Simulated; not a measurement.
Band offsets of BaTiO3 less SrTiO3 at a (001) junction, both in the cubic perovskite type (BaTiO3 held in this type, which need not be the stable form; untilted and non-polar, as the cell's symmetry holds it, where a distortion can lie lower) on the lattice of BaTiO3, left-cation interfaces, from a 4/4 superlattice relaxed at PBE. Every level ran on that geometry; hybrids on coarser meshes.

Values marked by level come from PBE (plane waves to 420 eV, PAW); HSE06 (plane waves to 420 eV, PAW); HSE06 with spin-orbit coupling (plane waves to 420 eV, PAW). Geometries and values that name no level are of the first. Values not marked SOC have no spin–orbit coupling; the runs are not spin-polarised; PBE gaps are too small against experiment. Its k-point mesh 6×6×1, Fermi–Dirac width 0.01 eV. HSE06 ran on meshes of its own (5×5×5, 4×4×1, 4×4×4); its edges and gaps are taken over the mesh and over extra points off it, mostly where PBE has its edges.

```csv
level,valence offset (eV),conduction offset (eV),alignment
PBE,-0.10,-0.05,–
"HSE06 edges, PBE line-up",(withheld),(withheld),(withheld)
HSE06,(withheld),(withheld),–
HSE06+SOC,(withheld),(withheld),(withheld)
```

Q: Fill in the missing entries.

A: 
- HSE06 edges, PBE line-up, valence offset (eV): -0.10
- HSE06 edges, PBE line-up, conduction offset (eV): -0.10
- HSE06 edges, PBE line-up, alignment: type II
- HSE06, valence offset (eV): -0.11
- HSE06, conduction offset (eV): -0.11
- HSE06+SOC, valence offset (eV): -0.11
- HSE06+SOC, conduction offset (eV): -0.12
- HSE06+SOC, alignment: type II

Against the last row, PBE's valence offset differs by +0.01 eV and its conduction offset by +0.07 eV (PBE less that row).
